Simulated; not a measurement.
Impurities on the N site of metastable zinc-blende GaN. The bounds on chemical potentials count only the phases computed here; "not settled" covers levels within 0.1 eV of a band edge and carriers that are partly localised. "Fractional" moments come from a donor electron spread over the conduction band of a finite cell with smeared occupations; an isolated neutral donor of this kind has one unpaired electron.

Level of theory: PBE, PAW (plane waves to 420 eV). Details: 64-site cell; 2×2×2 shifted k-points; host gap 1.54 eV; charged states image-corrected; finite-size errors of tenths of an eV; flagged in the runs: for C alone, a doubtful potential alignment.

```tsv
impurity	neighbours in the neutral state (Å)	moment (μB)	E_f of the neutral state (eV; limit and bounding phases)	levels above the VBM (eV)
Se	Ga 2.34, Ga 2.34, Ga 2.34, Ga 2.34	fractional	–	shallow donor
P	Ga 2.21, Ga 2.21, Ga 2.21, Ga 2.21	not spin-polarised	1.96 (Ga-rich, zinc-blende GaP)	none in the gap
H	Ga 2.00, Ga 2.06, Ga 2.06, Ga 2.07	not spin-polarised	–	shallow donor
O	Ga 2.05, Ga 2.05, Ga 2.05, Ga 2.05	fractional	–	shallow donor
C	Ga 1.96, Ga 1.96, Ga 1.97, Ga 2.00	1.0	–	not settled
As	Ga 2.27, Ga 2.27, Ga 2.27, Ga 2.27	not spin-polarised	2.83 (Ga-rich, zinc-blende GaAs)	not settled
Si	Ga 2.24, Ga 2.24, Ga 2.24, Ga 2.24	1.0	5.76 (Ga-rich, beta Si3N4)	not settled
```

Deep levels: none settled (for Si the runs put the 0/−1 level at 1.11 eV above the VBM, far from both band edges, but leave its nature open). Shallow donors: Se, H, O. Shallow acceptors: none settled. No level in the gap: P. Not decided here: C, As, Si.
